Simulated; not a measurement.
# Ge vacancy (V_Ge) in germanium

The numbers are results of PBE, PAW (plane waves to 420 eV), not measurements. Cell: 64 sites, 2×2×2 repeats of a cell of 8 atoms; final energies on a 2×2×2 shifted mesh. Site at the start: the Ge site. A cell of this size leaves errors of a few tenths of an eV. PBE closes or nearly closes this host's gap, so even the neutral cell can hold carriers in host bands. Spin–orbit coupling is left out. Each state is the lowest found from its start.

Formation energies E_f are those of the neutral cell. Chemical conditions: host crystal and elements as references (Δμ(Ge) = 0.00 eV; only phases computed here count, gases as isolated molecules at 0 K). Reference phases: Ge: germanium.

```json
[
 {"charge": "0", "moment (μB)": "not spin-polarised", "point group": "Td", "largest move off a lattice site (Å)": "0.36", "E_f, host crystal and elements as references (eV)": "1.96", "above the lowest spin state (eV)": "0.00"},
 {"charge": "0", "moment (μB)": "0.0", "point group": "Td", "largest move off a lattice site (Å)": "0.36", "E_f, host crystal and elements as references (eV)": "1.96", "above the lowest spin state (eV)": "0.00"}
]
```

Point groups are those of the whole cell at tolerances of 0.03 and 0.1 Å ("near" where only the looser one holds); none is given for unsettled states.

Starting moments that weren't kept: charge 0 began with 2 μB and ended with 0.0.

All states together cost very roughly 2.8 core-hours.
